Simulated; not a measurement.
Start from Cu3N (space group Pm-3m, No. 221; a = 3.7209 Å). Axes: x, y, z lie along the cube axes.

Structures relaxed with LDA (PAW, scalar-relativistic without spin-orbit coupling).

Base:

Simulated powder pattern, Mo Kα, λ = 0.71073 Å (kinematic, ideal powder, no thermal factors, no anomalous dispersion; the 10 strongest lines at most, above 2 %, up to 2θ = 40°):

| 2θ (°) | I/Imax (%) | hkl |
|---|---|---|
| 10.96 | 58 | (100) |
| 15.52 | 21 | (110) |
| 19.04 | 100 | (111) |
| 22.02 | 62 | (200) |
| 24.66 | 24 | (210) |
| 27.06 | 9.2 | (211) |
| 31.34 | 39 | (220) |
| 33.30 | 10 | (221) |
| 36.93 | 35 | (311) |
| 38.64 | 12 | (222) |

The change: compressive biaxial strain of 1.00 % in the plane normal to [111], as in epitaxy on a mismatched substrate; the out-of-plane cell vector and the atoms relax.

**Question.** How do the reflections move or split?

**Answer.** 
Simulated powder pattern, Mo Kα, λ = 0.71073 Å (kinematic, ideal powder, no thermal factors, no anomalous dispersion; the 10 strongest lines at most, above 2 %, up to 2θ = 40°):

```tsv
2θ (°)	I/Imax (%)	hkl
10.98	79	(100)
15.42	15	(110)
18.75	36	(111)
19.18	100	(1 1 -1)
22.06	84	(200)
24.54	16	(210)
24.87	16	(2 0 -1)
31.13	27	(220)
31.67	25	(2 0 -2)
37.06	23	(3 1 -1)
```

The indices refer to the base's conventional cell; one index is shown for lines that coincide. The space group is now R-3m (No. 166).

Whether these cells are dynamically stable was not tested. All final runs are without spin polarisation.
